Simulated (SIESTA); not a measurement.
# Sensitivity of a calculation on Sb₂Os (Pnnm, 6 atoms in the cell) to its settings

```yaml
crystal:
  lattice:
    - [5.85378, 0.00000, 0.00000]
    - [0.00000, 6.60102, 0.00000]
    - [0.00000, 0.00000, 3.15890]
  atoms:
    - { symbol: Os, position: [0.00000, 0.00000, 0.00000] }
    - { symbol: Os, position: [0.50000, 0.50000, 0.50000] }
    - { symbol: Sb, position: [0.18045, 0.35889, 0.00000] }
    - { symbol: Sb, position: [0.81955, 0.64111, 0.00000] }
    - { symbol: Sb, position: [0.68045, 0.14111, 0.50000] }
    - { symbol: Sb, position: [0.31955, 0.85889, 0.50000] }
```

Base run A: GGA PBEsol, numerical atomic orbitals DZP, PseudoDojo PBEsol standard norm-conserving potentials (rewritten from UPF to PSML) in SIESTA, self-consistent single point.

Its settings: XC.functional = GGA; XC.authors = PBEsol; potentials = PseudoDojo PBEsol standard; PAO.BasisSize = DZP; PAO.EnergyShift = 0.005 Ry; MeshCutoff = 350 Ry; kgrid.MonkhorstPack = 4 3 6; OccupationFunction = FD; ElectronicTemperature = 0.1 eV; MaxSCFIterations = 150; SCF.Mixer.Method = Broyden; SCF.Mixer.Weight = 0.25; SCF.Mixer.History = 6; SCF.DM.Tolerance = 1.0E-04.

The starting cell comes from a database of published, mostly measured structures (it also holds non-ambient and calculated ones), without a prior relaxation at this level. Its lattice was rescaled by a random factor within 2.5 % of one. Spin-orbit coupling is off. Values carry the incompleteness of an atom-centred basis. In the base run, with a pressure of about 12 GPa the cell is away from its equilibrium volume at this level.

ΔF is the free energy per atom less that of run A. 

Runs:
- B: kgrid.MonkhorstPack: 4 3 6 → 2 2 4
- C: MaxSCFIterations: 150 → 300; SCF.Mixer.Weight: 0.25 → 0.01
- D: MaxSCFIterations: 150 → 300; SCF.Mixer.History: 6 → 3
- E: MeshCutoff: 350 Ry → 200 Ry

| run | ΔF (meV/atom) | pressure (GPa) | largest force (eV/Å) | gap on the mesh (eV) | k-points |
|---|---|---|---|---|---|
| A | 0.00 | 11.95 | 0.429 | 0.588 | 44 |
| B | 22.2 | 12.01 | 0.420 | 0.293 | 12 |
| C | 0.00 | 11.95 | 0.429 | 0.588 | 44 |
| D | 0.00 | 11.95 | 0.429 | 0.588 | 44 |
| E | -6.5 | 12.06 | 0.429 | 0.588 | 44 |

Run B against A: The free energy rises by 22.2 meV/atom, the pressure stays near 12.01 GPa while the zz stress (positive for compression) goes from 10.75 to 11.32 GPa, the largest force moves little (0.429 to 0.420 eV/Å) and the gap on the mesh goes from 0.588 to 0.293 eV.

Run E against A: The free energy falls by 6.5 meV/atom, the pressure goes from 11.95 to 12.06 GPa, the largest force stays at 0.429 eV/Å and the gap on the mesh stays at 0.588 eV.
